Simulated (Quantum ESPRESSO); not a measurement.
# Several settings converged on HfC (I4mm, 2 atoms in the cell)

```
CELL_PARAMETERS angstrom
      0.00000     2.33160     2.33160
      2.33160     0.00000     2.33160
      2.33160     2.33160     0.00000
ATOMIC_POSITIONS crystal
  Hf 0.01072 0.01072 0.98928
  C  0.50000 0.50000 0.50000
```

Base method: LDA (PW92), PseudoDojo standard norm-conserving (LDA) pseudopotentials (plane waves; Quantum ESPRESSO).

Base settings: ecutwfc = 85 Ry; occupations = smearing; smearing = fd; degauss = 0.0073499 Ry; potentials = {Hf: Hf.upf, C: C.upf}; K_POINTS = automatic 5 5 5 0 0 0; conv_thr = 1e-10 Ry.

The count of work is k-points × plane waves × bands × iterations; it is no time. Core times come from one kind of shared machine, to one figure; runs under 30 s give none.

**The cutoff for other potential files**

Level: DFT, LDA (PZ), plane waves, PSlibrary PAW (LDA) pseudopotentials.

In this ladder: pseudopotentials = {Hf: Hf.pz-spn-kjpaw_psl.1.0.0.UPF, C: C.pz-n-kjpaw_psl.1.0.0.UPF}. Moved along: ecutrho.

The second cell is the first with its lattice scaled by 0.98.

The mesh stays at the base's, so the ladder's end is converged at best in this setting alone.

Only quantities that move along the ladder and can be compared are tabulated.

| ecutwfc | free energy less the last step's (meV/atom) | energy of the compressed cell less the first (meV/atom) | pressure (GPa) | largest difference of a force vector from the last step's (eV/Å) | count of work / last |
|---|---|---|---|---|---|
| 25 Ry | 651.87 | -52.69 | -41.45 | 0.030 | 0.086 |
| 30 Ry | 265.61 | -40.05 | -26.97 | 0.020 | 0.13 |
| 38 Ry | 71.91 | -39.00 | -18.50 | 0.005 | 0.16 |
| 47 Ry | 25.76 | -41.43 | -16.45 | 0.000 | 0.24 |
| 55 Ry | 13.06 | -40.84 | -15.82 | 0.001 | 0.34 |
| 66 Ry | 8.39 | -40.93 | -15.56 | 0.000 | 0.46 |
| 82 Ry | 4.19 | -40.91 | -15.62 | 0.000 | 0.64 |
| 110 Ry | 0.00 | -40.94 | -15.46 | 0.000 | 1.0 |

Coarsest ecutwfc that holds the energy of the compressed cell less the first within 0.2 meV/atom of the last step, with all finer ones: 55 Ry, at 0.34 of the last step's count of work; the step before is off by 0.49 meV/atom.

Coarsest ecutwfc that holds the forces within 0.01 eV/Å of the last step, with all finer ones: 38 Ry, at 0.16 of the last step's count of work; the step before is off by 0.020 eV/Å.

Coarsest ecutwfc that holds the free energy within 5 meV/atom: not settled: the last two steps still differ by 4.2 meV/atom, over half the tolerance, so the ladder does not show it.

At the lowest cutoff the pressure lies 26.0 GPa under the last step's, the usual sign of Pulay stress in an incomplete plane-wave basis.

**The cutoff for other potential files**

Level: DFT, LDA (PZ), plane waves, PSlibrary ultrasoft (LDA, semicore) pseudopotentials.

In this ladder: pseudopotentials = {Hf: Hf.pz-spdfn-rrkjus_psl.1.0.0.UPF, C: C.pz-n-rrkjus_psl.1.0.0.UPF}. Moved along: ecutrho.

The second cell is the first with its lattice scaled by 0.98.

The mesh stays at the base's, so the ladder's end is converged at best in this setting alone.

Only quantities that move along the ladder and can be compared are tabulated.

| ecutwfc | free energy less the last step's (meV/atom) | energy of the compressed cell less the first (meV/atom) | pressure (GPa) | largest difference of a force vector from the last step's (eV/Å) | count of work / last | core time / last (rough) |
|---|---|---|---|---|---|---|
| 63 Ry | 54726.86 | 113.67 | -2603.59 | 0.067 | 0.099 | – |
| 77 Ry | 14474.84 | -72.77 | -966.38 | 0.004 | 0.24 | 0.2 |
| 98 Ry | 1296.35 | -47.71 | -147.37 | 0.000 | 0.21 | 0.2 |
| 119 Ry | 277.34 | -27.47 | -14.20 | 0.000 | 0.28 | 0.4 |
| 140 Ry | 228.76 | -27.87 | -19.54 | 0.000 | 0.35 | 0.3 |
| 168 Ry | 64.34 | -27.37 | -17.96 | 0.000 | 0.46 | 0.6 |
| 210 Ry | 20.80 | -27.49 | -12.84 | 0.000 | 0.65 | 0.7 |
| 280 Ry | 0.00 | -27.49 | -12.96 | 0.000 | 1.0 | 1 |

Coarsest ecutwfc that holds the energy of the compressed cell less the first within 1 meV/atom of the last step, with all finer ones: 119 Ry, at 0.28 of the last step's count of work and about 0.4 of the last step's time; the step before is off by 20 meV/atom.

Coarsest ecutwfc that holds the pressure within 0.5 GPa of the last step, with all finer ones: 210 Ry; the step before is off by 5.0 GPa.

Coarsest ecutwfc that holds the forces within 0.01 eV/Å of the last step, with all finer ones: 77 Ry, at 0.24 of the last step's count of work and about 0.2 of the last step's time; the step before is off by 0.067 eV/Å.

At the lowest cutoff the pressure lies 2590 GPa under the last step's, the usual sign of Pulay stress in an incomplete plane-wave basis.

**The relaxed cell against the cutoff**

On HfC (Fm-3m, 2 atoms in the cell): atoms on their sites.

In this ladder: calculation = vc-relax; tprnfor = default; tstress = default.

The mesh stays at the base's, so the ladder's end is converged at best in this setting alone.

Only quantities that move along the ladder and can be compared are tabulated.

```csv
ecutwfc,relaxed volume (Å³/atom),relaxation steps
42 Ry,11.457,4
51 Ry,11.721,3
59 Ry,11.813,3
72 Ry,11.868,3
85 Ry,11.878,3
102 Ry,11.878,3
128 Ry,11.878,3
170 Ry,11.878,3
```

Coarsest ecutwfc that holds the relaxed volume within 0.024 Å³/atom of the last step, with all finer ones: 72 Ry; the step before is off by 0.066 Å³/atom.

At the lowest cutoff the cell relaxes to a volume 3.5 % smaller than at the highest.

On the base run: the starting cell has typed, rounded lattice constants, without a prior relaxation at this level. Its lattice was rescaled by up to half a per cent. One atom was moved a little off its site on purpose. Without a gap this mesh is coarse (it stands for a supercell whose shortest vector is 16 Å).
